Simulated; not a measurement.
Start of a relaxation of (Li,Mg)(Nb,Ti)O3 alloy cell LiMgNbTiO6 (LiNbO3 type start), prepared with a machine-learned potential:

```xyz
20
Lattice="2.5889 -4.4841 0.0000 2.5814 1.4904 4.6596 -5.1721 -2.9861 4.6665" Properties=species:S:1:pos:R:3 pbc="T T T"
Li    -2.6955    -1.5819     5.4619
Mg     2.6568    -1.4620     5.2662
Mg     0.0661     0.0446     2.9364
Li    -0.1325    -3.0403     7.7916
Ti     0.0342     0.0339    -0.0311
Nb    -0.0636    -3.0190     4.6844
Nb    -2.6426    -1.5328     2.3546
Ti     2.6316    -1.4843     2.2987
O     -0.7191    -4.5093     3.7406
O      1.9578    -0.0442     3.8282
O     -0.9451    -1.5781     3.7818
O     -1.0399    -4.6920     8.4811
O     -3.4877    -2.7398     3.8199
O      1.6928    -2.8128     3.8545
O      0.9094    -4.3491     6.0704
O      0.9444    -1.2696     1.4984
O      0.7459    -1.5264     6.1116
O     -1.9907    -6.0260     6.1513
O      1.0031    -4.5989     1.5247
O     -1.5314    -3.1474     6.1496
```

Computed with PBE (plane waves to 420 eV, PAW). Scalar-relativistic, without spin–orbit coupling; the runs are not spin-polarised. Its k-point mesh 4×4×3, Fermi–Dirac width 0.01 eV.

Held fixed: nothing of the cell; free forces relaxed under 0.03 eV/Å.

Task: What does it relax into, and how much energy is released?

Result: The energy falls by 0.073 eV, and the end has space group Pc, which the start had and the run cannot lower.

```xyz
20
Lattice="2.5800 -4.4687 0.0000 2.5603 1.4782 4.6589 -5.1462 -2.9711 4.6779" Properties=species:S:1:pos:R:3 pbc="T T T"
Li    -2.6640    -1.5686     5.4783
Mg     2.6324    -1.4569     5.2974
Mg     0.0643     0.0348     2.9679
Li    -0.1204    -3.0181     7.8077
Ti     0.0436     0.0426    -0.0285
Nb    -0.0765    -3.0123     4.6802
Nb    -2.6372    -1.5335     2.3508
Ti     2.6288    -1.4788     2.3009
O     -0.7072    -4.4843     3.7428
O      1.9476    -0.0476     3.8371
O     -0.9489    -1.5895     3.7797
O     -1.0304    -4.6712     8.4930
O     -3.4743    -2.7263     3.8002
O      1.6545    -2.8191     3.8561
O      0.9130    -4.3342     6.0723
O      0.9424    -1.2629     1.5077
O      0.7191    -1.5222     6.1092
O     -1.9708    -5.9988     6.1636
O      0.9757    -4.5997     1.5267
O     -1.5280    -3.1410     6.1297
```
